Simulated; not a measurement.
**Band offsets of LiBr against CaS**

Offsets in eV, LiBr less CaS, by the potential line-up in superlattices of n layers of CaS and m of LiBr; lattices are PBE's; HSE06 edges stand on the PBE line-up; where a layer carries a field, the mean of both interfaces. Materials are held in the type named, stable or not.

Methods: PBE (plane waves to 420 eV, PAW); HSE06 (plane waves to 420 eV, PAW). Geometries and values that name no level are of the first. Scalar-relativistic, without spin–orbit coupling; PBE gaps are too small against experiment. HSE06 ran on meshes of its own (5×5×4, 5×4×5); its edges and gaps are taken over the mesh and over extra points off it, mostly where PBE has its edges.

| type and plane | in-plane lattice | n/m | interfaces | ΔEv PBE | ΔEc PBE | ΔEv HSE06 | ΔEc HSE06 |
|---|---|---|---|---|---|---|---|
| (1) rock salt (001) | BaO | 6/6 | plain | -0.80 | +1.77 | -1.00 | +1.73 |
| (2) rock salt (001) | CaS | 5/5 | plain | -0.83 | +1.47 | -1.04 | +1.41 |
| (3) rock salt (001) | CaS | 6/6 | plain | -0.81 | +1.49 | -1.02 | +1.43 |
| (4) rock salt (001) | LiBr | 6/6 | plain | -0.81 | +1.88 | -1.01 | +1.86 |
| (5) rock salt (110) | BaO | 7/7 | plain | -0.75 | +1.85 | -0.97 | +1.81 |
| (6) rock salt (110) | CaS | 7/7 | plain | [?] | +1.50 | [?] | +1.44 |
| (7) rock salt (110) | LiBr | 7/7 | plain | -0.89 | +1.92 | -1.11 | +1.90 |

Question: What belongs in the gaps?

Answer: 
- (6) rock salt (110), ΔEv PBE: -0.65
- (6) rock salt (110), ΔEv HSE06: -0.85
